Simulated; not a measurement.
Starting geometry of a relaxation of a model of amorphous Si23O58 on 4H silicon carbide (0001), as a machine-learned potential (CHGNet) left it. It is a model cell: composition and starting density were chosen by hand.

```yaml
crystal:
  lattice:
    - [9.28226, 0.00000, 0.00000]
    - [0.00000, 10.71824, 0.00000]
    - [0.00000, 0.00000, 24.89319]
  atoms:
    - { symbol: C, position: [0.01071, 0.17415, 0.00775] }
    - { symbol: C, position: [0.16227, 0.41948, 0.00795] }
    - { symbol: C, position: [0.01021, 0.67815, 0.00989] }
    - { symbol: C, position: [0.18834, 0.93068, 0.00802] }
    - { symbol: C, position: [0.34283, 0.17592, 0.01995] }
    - { symbol: C, position: [0.49990, 0.42707, 0.00670] }
    - { symbol: C, position: [0.33901, 0.67042, 0.00909] }
    - { symbol: C, position: [0.50911, 0.91630, 0.01296] }
    - { symbol: C, position: [0.67694, 0.16892, 0.01666] }
    - { symbol: C, position: [0.83524, 0.42674, 0.01338] }
    - { symbol: C, position: [0.66503, 0.67090, 0.01375] }
    - { symbol: C, position: [0.84806, 0.91473, 0.00584] }
    - { symbol: C, position: [0.00697, 0.00380, 0.10983] }
    - { symbol: C, position: [0.16797, 0.25472, 0.11375] }
    - { symbol: C, position: [0.00351, 0.50537, 0.11309] }
    - { symbol: C, position: [0.17230, 0.75586, 0.11153] }
    - { symbol: C, position: [0.33989, 0.00207, 0.11591] }
    - { symbol: C, position: [0.50662, 0.25543, 0.11207] }
    - { symbol: C, position: [0.33537, 0.50255, 0.11149] }
    - { symbol: C, position: [0.50278, 0.75270, 0.11585] }
    - { symbol: C, position: [0.67427, 0.00024, 0.11190] }
    - { symbol: C, position: [0.84124, 0.25363, 0.11279] }
    - { symbol: C, position: [0.66823, 0.50291, 0.11458] }
    - { symbol: C, position: [0.83824, 0.75411, 0.11274] }
    - { symbol: C, position: [0.16815, 0.08300, 0.21567] }
    - { symbol: C, position: [0.00191, 0.33489, 0.21488] }
    - { symbol: C, position: [0.16830, 0.58681, 0.21374] }
    - { symbol: C, position: [0.00174, 0.83498, 0.21448] }
    - { symbol: C, position: [0.50352, 0.08269, 0.21488] }
    - { symbol: C, position: [0.33473, 0.33419, 0.21385] }
    - { symbol: C, position: [0.50031, 0.58564, 0.21519] }
    - { symbol: C, position: [0.33501, 0.83487, 0.21674] }
    - { symbol: C, position: [0.83585, 0.08214, 0.21435] }
    - { symbol: C, position: [0.66906, 0.33397, 0.21415] }
    - { symbol: C, position: [0.83510, 0.58662, 0.21462] }
    - { symbol: C, position: [0.66847, 0.83416, 0.21596] }
    - { symbol: C, position: [0.99840, 0.99581, 0.31894] }
    - { symbol: C, position: [0.16543, 0.24739, 0.31670] }
    - { symbol: C, position: [0.00083, 0.50115, 0.31511] }
    - { symbol: C, position: [0.16575, 0.75208, 0.31747] }
    - { symbol: C, position: [0.33341, 0.99756, 0.31947] }
    - { symbol: C, position: [0.49798, 0.24694, 0.31501] }
    - { symbol: C, position: [0.33172, 0.50056, 0.31482] }
    - { symbol: C, position: [0.49942, 0.75201, 0.31877] }
    - { symbol: C, position: [0.66488, 0.99598, 0.31911] }
    - { symbol: C, position: [0.83230, 0.24543, 0.31555] }
    - { symbol: C, position: [0.66619, 0.50103, 0.31477] }
    - { symbol: C, position: [0.83219, 0.75227, 0.31824] }
    - { symbol: C, position: [0.99641, 0.15646, 0.41937] }
    - { symbol: C, position: [0.16635, 0.41517, 0.41655] }
    - { symbol: C, position: [0.99787, 0.66684, 0.41788] }
    - { symbol: C, position: [0.16698, 0.91697, 0.42453] }
    - { symbol: C, position: [0.32801, 0.16417, 0.41983] }
    - { symbol: C, position: [0.49633, 0.41088, 0.41299] }
    - { symbol: C, position: [0.33005, 0.66507, 0.41735] }
    - { symbol: C, position: [0.49479, 0.91464, 0.42735] }
    - { symbol: C, position: [0.65941, 0.16234, 0.41757] }
    - { symbol: C, position: [0.83170, 0.41330, 0.41281] }
    - { symbol: C, position: [0.66583, 0.66487, 0.41928] }
    - { symbol: C, position: [0.82312, 0.91849, 0.42635] }
    - { symbol: Si, position: [0.01223, 0.00523, 0.03390] }
    - { symbol: Si, position: [0.17838, 0.25258, 0.03742] }
    - { symbol: Si, position: [0.00810, 0.51055, 0.03853] }
    - { symbol: Si, position: [0.17671, 0.76213, 0.03578] }
    - { symbol: Si, position: [0.34782, 0.01413, 0.04070] }
    - { symbol: Si, position: [0.51066, 0.25383, 0.03381] }
    - { symbol: Si, position: [0.33107, 0.50276, 0.03623] }
    - { symbol: Si, position: [0.50126, 0.75389, 0.04228] }
    - { symbol: Si, position: [0.67994, 0.00600, 0.03459] }
    - { symbol: Si, position: [0.83698, 0.24823, 0.03643] }
    - { symbol: Si, position: [0.66261, 0.50539, 0.04071] }
    - { symbol: Si, position: [0.83851, 0.75403, 0.03786] }
    - { symbol: Si, position: [0.17122, 0.08716, 0.13916] }
    - { symbol: Si, position: [0.00394, 0.33772, 0.13905] }
    - { symbol: Si, position: [0.17086, 0.58894, 0.13798] }
    - { symbol: Si, position: [0.00516, 0.83883, 0.13807] }
    - { symbol: Si, position: [0.50888, 0.08793, 0.13822] }
    - { symbol: Si, position: [0.33847, 0.33391, 0.13747] }
    - { symbol: Si, position: [0.50020, 0.58488, 0.13978] }
    - { symbol: Si, position: [0.33636, 0.83734, 0.14105] }
    - { symbol: Si, position: [0.83900, 0.08545, 0.13754] }
    - { symbol: Si, position: [0.67230, 0.33352, 0.13822] }
    - { symbol: Si, position: [0.83595, 0.58787, 0.13909] }
    - { symbol: Si, position: [0.67142, 0.83728, 0.13993] }
    - { symbol: Si, position: [0.00119, 0.99962, 0.24232] }
    - { symbol: Si, position: [0.16844, 0.25006, 0.24065] }
    - { symbol: Si, position: [0.00206, 0.50230, 0.23945] }
    - { symbol: Si, position: [0.16741, 0.75233, 0.24154] }
    - { symbol: Si, position: [0.33577, 0.00111, 0.24299] }
    - { symbol: Si, position: [0.50144, 0.24983, 0.23933] }
    - { symbol: Si, position: [0.33331, 0.50094, 0.23932] }
    - { symbol: Si, position: [0.50164, 0.75188, 0.24273] }
    - { symbol: Si, position: [0.66859, 0.99983, 0.24246] }
    - { symbol: Si, position: [0.83510, 0.24881, 0.23973] }
    - { symbol: Si, position: [0.66801, 0.50146, 0.23927] }
    - { symbol: Si, position: [0.83537, 0.75244, 0.24196] }
    - { symbol: Si, position: [0.99910, 0.16215, 0.34308] }
    - { symbol: Si, position: [0.16664, 0.41546, 0.34075] }
    - { symbol: Si, position: [0.99927, 0.66776, 0.34197] }
    - { symbol: Si, position: [0.16641, 0.91673, 0.34716] }
    - { symbol: Si, position: [0.33229, 0.16467, 0.34357] }
    - { symbol: Si, position: [0.49858, 0.41479, 0.33885] }
    - { symbol: Si, position: [0.33203, 0.66674, 0.34202] }
    - { symbol: Si, position: [0.49864, 0.91615, 0.34904] }
    - { symbol: Si, position: [0.66329, 0.16365, 0.34187] }
    - { symbol: Si, position: [0.83313, 0.41475, 0.33797] }
    - { symbol: Si, position: [0.66599, 0.66704, 0.34288] }
    - { symbol: Si, position: [0.83034, 0.91684, 0.34835] }
    - { symbol: Si, position: [0.99672, 0.99074, 0.45153] }
    - { symbol: Si, position: [0.15939, 0.24763, 0.44222] }
    - { symbol: Si, position: [0.99668, 0.49795, 0.43853] }
    - { symbol: Si, position: [0.16576, 0.74725, 0.44492] }
    - { symbol: Si, position: [0.33200, 0.00530, 0.45376] }
    - { symbol: Si, position: [0.49548, 0.24742, 0.44366] }
    - { symbol: Si, position: [0.33639, 0.49731, 0.44162] }
    - { symbol: Si, position: [0.49545, 0.74197, 0.44699] }
    - { symbol: Si, position: [0.65334, 0.00697, 0.45496] }
    - { symbol: Si, position: [0.82752, 0.24443, 0.43718] }
    - { symbol: Si, position: [0.66282, 0.49272, 0.43746] }
    - { symbol: Si, position: [0.83188, 0.74812, 0.44580] }
    - { symbol: Si, position: [0.57698, 0.91025, 0.64533] }
    - { symbol: Si, position: [0.40913, 0.65288, 0.80708] }
    - { symbol: Si, position: [0.54798, 0.12691, 0.83776] }
    - { symbol: Si, position: [0.05721, 0.32815, 0.74790] }
    - { symbol: Si, position: [0.50171, 0.59797, 0.93143] }
    - { symbol: Si, position: [0.97628, 0.32978, 0.52677] }
    - { symbol: Si, position: [0.17948, 0.72310, 0.74879] }
    - { symbol: Si, position: [0.97242, 0.67739, 0.65407] }
    - { symbol: Si, position: [0.23101, 0.17943, 0.82183] }
    - { symbol: Si, position: [0.48162, 0.10877, 0.55345] }
    - { symbol: Si, position: [0.71749, 0.64608, 0.83623] }
    - { symbol: Si, position: [0.39126, 0.36200, 0.61869] }
    - { symbol: Si, position: [0.52429, 0.55967, 0.53852] }
    - { symbol: Si, position: [0.32932, 0.49140, 0.72819] }
    - { symbol: Si, position: [0.38268, 0.96360, 0.91879] }
    - { symbol: Si, position: [0.80108, 0.35051, 0.83205] }
    - { symbol: Si, position: [0.05977, 0.39463, 0.63125] }
    - { symbol: Si, position: [0.93533, 0.78421, 0.91305] }
    - { symbol: Si, position: [0.60080, 0.87291, 0.77107] }
    - { symbol: Si, position: [0.00440, 0.80972, 0.54025] }
    - { symbol: Si, position: [0.18106, 0.89946, 0.83727] }
    - { symbol: Si, position: [0.67796, 0.71605, 0.62249] }
    - { symbol: Si, position: [0.06355, 0.30630, 0.91288] }
    - { symbol: O, position: [0.35160, 0.66609, 0.94994] }
    - { symbol: O, position: [0.49324, 0.23495, 0.50779] }
    - { symbol: O, position: [0.94222, 0.33849, 0.58963] }
    - { symbol: O, position: [0.13716, 0.20166, 0.76801] }
    - { symbol: O, position: [0.60762, 0.93574, 0.71172] }
    - { symbol: O, position: [0.48985, 0.70588, 0.51042] }
    - { symbol: O, position: [0.72976, 0.86666, 0.61577] }
    - { symbol: O, position: [0.12511, 0.25826, 0.50743] }
    - { symbol: O, position: [0.66421, 0.62432, 0.57327] }
    - { symbol: O, position: [0.62842, 0.03685, 0.51909] }
    - { symbol: O, position: [0.61040, 0.99485, 0.81201] }
    - { symbol: O, position: [0.23252, 0.65995, 0.81084] }
    - { symbol: O, position: [0.21718, 0.36435, 0.60787] }
    - { symbol: O, position: [0.90099, 0.34202, 0.77823] }
    - { symbol: O, position: [0.22268, 0.95758, 0.95267] }
    - { symbol: O, position: [0.52871, 0.64167, 0.86392] }
    - { symbol: O, position: [0.51980, 0.76104, 0.64812] }
    - { symbol: O, position: [0.04436, 0.83813, 0.86859] }
    - { symbol: O, position: [0.17975, 0.86792, 0.77271] }
    - { symbol: O, position: [0.14770, 0.74667, 0.51148] }
    - { symbol: O, position: [0.45254, 0.22590, 0.60140] }
    - { symbol: O, position: [0.33461, 0.86929, 0.86962] }
    - { symbol: O, position: [0.00189, 0.95821, 0.51854] }
    - { symbol: O, position: [0.13761, 0.41870, 0.95091] }
    - { symbol: O, position: [0.01147, 0.77623, 0.60443] }
    - { symbol: O, position: [0.98780, 0.47400, 0.50389] }
    - { symbol: O, position: [0.80050, 0.65839, 0.66352] }
    - { symbol: O, position: [0.47055, 0.48103, 0.59265] }
    - { symbol: O, position: [0.39875, 0.39640, 0.68529] }
    - { symbol: O, position: [0.02329, 0.18098, 0.95048] }
    - { symbol: O, position: [0.85500, 0.89874, 0.94782] }
    - { symbol: O, position: [0.03041, 0.72278, 0.71395] }
    - { symbol: O, position: [0.17045, 0.04884, 0.84551] }
    - { symbol: O, position: [0.50067, 0.44889, 0.94743] }
    - { symbol: O, position: [0.71498, 0.75552, 0.79029] }
    - { symbol: O, position: [0.45717, 0.78472, 0.77992] }
    - { symbol: O, position: [0.47435, 0.08440, 0.89659] }
    - { symbol: O, position: [0.04452, 0.54445, 0.63872] }
    - { symbol: O, position: [0.73376, 0.49571, 0.82971] }
    - { symbol: O, position: [0.81882, 0.69679, 0.88299] }
    - { symbol: O, position: [0.86162, 0.74673, 0.51139] }
    - { symbol: O, position: [0.64264, 0.47722, 0.50131] }
    - { symbol: O, position: [0.19283, 0.27974, 0.86975] }
    - { symbol: O, position: [0.02201, 0.68487, 0.95281] }
    - { symbol: O, position: [0.28747, 0.63760, 0.71036] }
    - { symbol: O, position: [0.17868, 0.43854, 0.75598] }
    - { symbol: O, position: [0.50460, 0.89437, 0.95705] }
    - { symbol: O, position: [0.64405, 0.66760, 0.95687] }
    - { symbol: O, position: [0.34509, 0.03313, 0.51889] }
    - { symbol: O, position: [0.44952, 0.52154, 0.77726] }
    - { symbol: O, position: [0.40360, 0.18026, 0.80679] }
    - { symbol: O, position: [0.01986, 0.31759, 0.68530] }
    - { symbol: O, position: [0.81444, 0.44451, 0.96440] }
    - { symbol: O, position: [0.36482, 0.50304, 0.50516] }
    - { symbol: O, position: [0.83873, 0.25334, 0.50281] }
    - { symbol: O, position: [0.49129, 0.00856, 0.60927] }
    - { symbol: O, position: [0.91455, 0.33729, 0.88162] }
    - { symbol: O, position: [0.67333, 0.23966, 0.83746] }
```

Level of theory: PBE, scalar-relativistic without spin-orbit coupling (plane waves to 420 eV, PAW). Sampling: a 2×1×1 Γ-centred mesh; Fermi-Dirac width 0.05 eV; no spin polarisation. The cell may change along c alone.

Cut-offs for bonds: C-C 1.78 Å, C-Si 2.19 Å, C-O 1.70 Å, Si-Si 2.60 Å, Si-O 2.02 Å, O-O 1.58 Å. Two cations that share two anions don't count as bonded, nor two that share one unless they lie closer than C-C 1.63 Å, C-Si 2.00 Å, Si-Si 2.38 Å.

Task: What does the relaxation do?

Result: The energy falls by 5 meV/atom in 15 steps, and the largest force component goes from 2.92 to 0.027 eV/Å. The run converged. The volume changes by -0.3 %, to 2468.5 Å³ (the energy change holds a step of up to some meV/atom where a fresh plane-wave basis is taken at the new cell). Stress components of up to 1.3 GPa stay. Mean coordination at one set of cut-offs (metal atoms count anions alone where O, N, F or Cl are present; crystal and film together): C 3.97 to 3.97, Si 4.02 to 4.02, O 2.00 to 2.00. A later run seeded with moments kept them and lay lower, so this end isn't the lowest state found.

Task: How do the atoms move (Å, apart from the cell's own change and a common shift)?

Result: 
| atom | dx | dy | dz |
|---|---|---|---|
| O196 | 0.13 | -0.07 | -0.19 |
| O200 | 0.13 | -0.01 | -0.19 |
| O157 | -0.09 | -0.05 | -0.16 |
| O195 | 0.14 | -0.12 | -0.04 |
| O164 | -0.16 | -0.07 | 0.01 |
| O181 | -0.02 | -0.01 | 0.17 |
| O156 | -0.04 | 0.12 | -0.10 |
| O172 | -0.14 | -0.04 | 0.00 |
| C10 | 0.01 | 0.02 | -0.14 |
| O173 | -0.11 | 0.06 | -0.01 |
| O152 | -0.03 | 0.00 | 0.12 |
| O171 | 0.06 | -0.07 | 0.06 |
| O189 | -0.11 | 0.05 | 0.01 |
| O185 | 0.05 | 0.05 | 0.08 |
| C5 | -0.03 | -0.05 | -0.09 |
| Si136 | 0.02 | -0.04 | -0.10 |
| O182 | 0.05 | -0.01 | -0.08 |
| O186 | 0.08 | -0.03 | 0.05 |
| O183 | 0.05 | -0.01 | -0.08 |
| O160 | 0.00 | 0.04 | 0.09 |
| C9 | -0.03 | 0.03 | -0.08 |
| O146 | -0.05 | 0.05 | 0.06 |
| Si134 | -0.09 | 0.00 | -0.01 |
| O153 | 0.00 | -0.07 | -0.05 |
| O193 | -0.09 | -0.03 | 0.00 |
| O170 | 0.00 | 0.03 | 0.08 |
| Si142 | -0.01 | 0.03 | 0.08 |
| O197 | 0.00 | 0.02 | 0.08 |
| O159 | 0.00 | -0.08 | -0.03 |
| Si66 | -0.04 | -0.02 | -0.07 |
| Si126 | -0.02 | 0.03 | 0.07 |
| Si119 | 0.01 | 0.01 | 0.07 |
| Si133 | 0.01 | -0.01 | 0.07 |
| O169 | 0.00 | 0.03 | 0.07 |
| Si132 | -0.06 | -0.03 | -0.02 |
| O147 | -0.02 | 0.01 | 0.07 |
| O198 | -0.02 | 0.02 | 0.07 |
| O175 | -0.01 | 0.06 | 0.03 |
| Si117 | 0.03 | -0.03 | -0.06 |
| Si69 | -0.03 | 0.01 | -0.06 |
| Si115 | 0.00 | 0.01 | 0.07 |
| Si118 | 0.01 | 0.02 | 0.07 |
| C56 | 0.01 | -0.02 | -0.06 |
| Si131 | 0.04 | -0.03 | -0.05 |
| O148 | 0.00 | 0.07 | 0.02 |
| O151 | -0.02 | 0.02 | 0.06 |
| C60 | 0.03 | -0.02 | -0.06 |
| O149 | 0.05 | 0.01 | 0.04 |
| O180 | -0.05 | 0.03 | -0.03 |
| Si110 | 0.00 | 0.02 | 0.06 |
| Si111 | 0.01 | -0.01 | 0.06 |
| O194 | 0.02 | -0.01 | -0.06 |
| O162 | 0.03 | 0.04 | -0.03 |
| C54 | 0.01 | 0.01 | 0.06 |
| Si104 | 0.00 | 0.00 | -0.06 |
| O145 | 0.04 | -0.01 | 0.04 |
| O155 | -0.02 | 0.05 | 0.01 |
| Si108 | 0.01 | 0.01 | -0.06 |
| O177 | 0.05 | -0.01 | 0.00 |
| Si106 | 0.00 | 0.01 | 0.05 |
| O192 | -0.01 | -0.04 | -0.03 |
| Si113 | 0.01 | -0.02 | -0.05 |
| O191 | 0.03 | -0.04 | -0.01 |
| Si61 | -0.03 | 0.01 | -0.04 |
| Si65 | -0.04 | -0.03 | -0.01 |
| O178 | 0.00 | -0.02 | -0.04 |
| C58 | 0.00 | 0.00 | 0.05 |
| C1 | -0.03 | 0.04 | 0.01 |
| Si102 | 0.00 | 0.00 | 0.05 |
| O165 | 0.03 | -0.01 | -0.04 |
| C50 | 0.01 | 0.01 | 0.05 |
| O161 | -0.01 | 0.01 | -0.05 |
| O144 | 0.02 | -0.04 | 0.01 |
| Si130 | -0.01 | -0.03 | -0.03 |
| O154 | -0.01 | -0.04 | 0.03 |
| Si124 | -0.02 | -0.03 | -0.03 |
| O176 | 0.04 | -0.01 | 0.02 |
| Si98 | 0.01 | 0.01 | 0.04 |
| O199 | 0.04 | 0.00 | -0.02 |
| O179 | 0.01 | -0.02 | -0.04 |
| Si64 | 0.00 | -0.02 | -0.03 |
| Si128 | -0.01 | 0.02 | 0.03 |
| Si129 | 0.03 | -0.01 | 0.02 |
| O174 | 0.00 | -0.04 | 0.00 |
| Si100 | 0.01 | 0.01 | -0.04 |
| Si125 | 0.03 | 0.00 | -0.03 |
| C7 | 0.03 | -0.01 | 0.02 |
| Si116 | 0.02 | -0.01 | 0.03 |
| O150 | 0.01 | 0.01 | 0.04 |
| Si127 | -0.01 | 0.04 | 0.00 |
| C45 | 0.01 | 0.03 | -0.03 |
| C52 | 0.01 | -0.01 | -0.04 |
| O188 | -0.03 | 0.02 | 0.00 |
| C8 | -0.02 | 0.03 | 0.02 |
| C11 | 0.03 | -0.02 | 0.01 |
| C6 | 0.03 | -0.01 | 0.01 |
| C41 | 0.01 | 0.03 | -0.02 |
| Si70 | -0.03 | 0.00 | 0.00 |
| O184 | -0.03 | 0.02 | 0.02 |
| C55 | 0.00 | 0.00 | 0.03 |
| Si121 | 0.02 | 0.02 | 0.02 |
| O190 | -0.01 | 0.02 | -0.03 |
| C12 | -0.03 | 0.01 | 0.02 |
| C37 | 0.01 | 0.02 | -0.02 |
| C57 | 0.02 | 0.02 | 0.01 |
| Si143 | 0.02 | -0.01 | -0.02 |
| C46 | 0.01 | 0.03 | 0.01 |
| O166 | -0.01 | 0.01 | -0.03 |
| Si82 | -0.02 | 0.01 | 0.02 |
| O201 | 0.01 | -0.02 | -0.02 |
| Si68 | 0.02 | 0.02 | -0.02 |
| Si122 | -0.02 | 0.00 | -0.02 |
| C2 | 0.00 | -0.03 | 0.01 |
| C3 | -0.02 | -0.01 | 0.01 |
| Si91 | 0.01 | 0.00 | 0.03 |
| Si114 | 0.01 | 0.01 | 0.02 |
| C42 | 0.01 | 0.02 | 0.02 |
| Si90 | 0.00 | 0.01 | 0.03 |
| Si71 | 0.02 | -0.02 | 0.00 |
| Si137 | 0.00 | 0.02 | 0.02 |
| Si95 | 0.00 | 0.00 | 0.03 |
| Si105 | 0.02 | 0.02 | 0.01 |
| C43 | 0.01 | 0.00 | 0.03 |
| C53 | 0.00 | 0.02 | 0.01 |
| C21 | -0.01 | 0.01 | -0.02 |
| Si89 | 0.00 | 0.01 | -0.03 |
| Si109 | 0.01 | 0.01 | -0.02 |
| Si103 | 0.00 | 0.00 | 0.03 |
| C51 | 0.01 | -0.02 | 0.02 |
| C49 | 0.01 | 0.02 | 0.01 |
| Si78 | -0.01 | 0.01 | 0.02 |
| C34 | 0.00 | 0.00 | 0.03 |
| C22 | -0.02 | 0.01 | 0.00 |
| Si62 | -0.02 | -0.02 | -0.01 |
| Si141 | 0.02 | -0.01 | -0.01 |
| O167 | 0.01 | -0.02 | 0.00 |
| C44 | 0.01 | -0.02 | -0.02 |
| Si135 | -0.01 | -0.01 | -0.02 |
| O168 | -0.02 | -0.01 | 0.01 |
| Si101 | -0.01 | 0.02 | 0.01 |
| Si63 | -0.01 | -0.01 | -0.02 |
| Si93 | 0.00 | 0.01 | -0.02 |
| C47 | 0.00 | 0.00 | 0.02 |
| C30 | 0.00 | 0.01 | 0.02 |
| Si99 | 0.01 | -0.01 | 0.02 |
| C4 | -0.02 | 0.00 | 0.00 |
| C38 | 0.00 | 0.02 | 0.01 |
| Si67 | 0.01 | -0.01 | -0.02 |
| Si87 | 0.00 | 0.00 | 0.02 |
| C18 | -0.02 | 0.00 | -0.01 |
| Si94 | 0.00 | 0.01 | 0.02 |
| Si123 | -0.01 | -0.01 | -0.02 |
| Si85 | 0.00 | 0.01 | -0.02 |
| Si140 | -0.02 | 0.01 | 0.00 |
| C29 | 0.00 | 0.02 | 0.00 |
| Si138 | 0.02 | 0.00 | -0.01 |
| C48 | 0.01 | -0.01 | -0.01 |
| C39 | 0.00 | -0.01 | 0.02 |
| O163 | 0.00 | 0.01 | 0.01 |
| C35 | 0.00 | -0.01 | 0.02 |
| Si112 | 0.00 | -0.01 | 0.02 |
| Si92 | 0.00 | 0.00 | -0.02 |
| Si107 | 0.01 | 0.00 | 0.01 |
| C27 | 0.00 | 0.00 | 0.02 |
| C14 | 0.01 | -0.01 | -0.01 |
| C24 | -0.01 | -0.01 | 0.01 |
| C33 | 0.00 | 0.02 | 0.00 |
| Si77 | -0.02 | 0.00 | 0.00 |
| Si86 | -0.01 | 0.01 | 0.01 |
| Si120 | 0.01 | -0.01 | 0.01 |
| Si76 | 0.00 | -0.01 | -0.01 |
| C59 | 0.01 | -0.01 | 0.01 |
| C25 | 0.00 | 0.02 | 0.00 |
| Si139 | 0.00 | -0.01 | -0.01 |
| C23 | 0.01 | 0.00 | 0.01 |
| O158 | 0.00 | 0.00 | -0.01 |
| C17 | 0.00 | 0.01 | -0.01 |
| Si83 | 0.01 | 0.00 | 0.01 |
| Si97 | 0.01 | 0.01 | 0.01 |
| Si96 | 0.00 | 0.00 | -0.01 |
| Si80 | 0.01 | 0.00 | -0.01 |
| Si84 | 0.00 | 0.00 | -0.01 |
| C13 | -0.01 | 0.00 | 0.00 |
| C16 | 0.01 | 0.00 | -0.01 |
| C36 | 0.00 | 0.01 | -0.01 |
| C31 | 0.00 | -0.01 | 0.01 |
| O187 | -0.01 | 0.01 | 0.00 |
| Si81 | -0.01 | 0.00 | 0.00 |
| Si79 | 0.01 | 0.01 | 0.00 |
| Si72 | 0.00 | 0.00 | -0.01 |
| Si74 | 0.00 | -0.01 | 0.00 |
| C40 | 0.00 | -0.01 | 0.00 |
| Si75 | 0.00 | 0.00 | 0.01 |
| C28 | 0.01 | 0.00 | 0.00 |
| C26 | 0.00 | 0.01 | 0.00 |
| C19 | 0.00 | 0.00 | 0.01 |
| Si73 | 0.00 | -0.01 | 0.00 |
| C32 | 0.00 | 0.00 | -0.01 |
| Si88 | 0.01 | 0.00 | 0.00 |
| C20 | 0.00 | 0.00 | 0.00 |
| C15 | 0.00 | 0.00 | 0.00 |
